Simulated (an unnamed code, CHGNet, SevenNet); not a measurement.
How the enthalpy of formation of ZrAl3 (Pm-3m, No. 221, 4 atoms in the cell; start mp-569775; a measured phase of this formula has another space group) moves with the method

No measured value is used here.

```csv
level (code),value (eV/atom)
CHGNet 0.3.0,-0.550
SevenNet-0,-0.535
SevenNet-l3i5,-0.498
LDA (unnamed code),___
PBE (unnamed code),___
PBEsol (unnamed code),-0.477
```

Problem. Complete the blanks.

Solution. 
- LDA (unnamed code), value (eV/atom): -0.490
- PBE (unnamed code), value (eV/atom): -0.462

CHGNet 0.3.0, SevenNet-0, SevenNet-l3i5, LDA, PBE, PBEsol: the relaxation could not lower the start's symmetry, so the cell can be a saddle point above a distorted one. Each level is taken at its own relaxed cell. The unnamed code's density-functional and Hartree–Fock values are scalar-relativistic unless marked +SOC, with PAW data made under PBE.

Machine-learned potentials (CHGNet 0.3.0, SevenNet-0, SevenNet-l3i5) are trained on DFT data: a solid inside that data is no test of them.

A start named mp-… is a Materials Project structure, which need not be a measured phase.
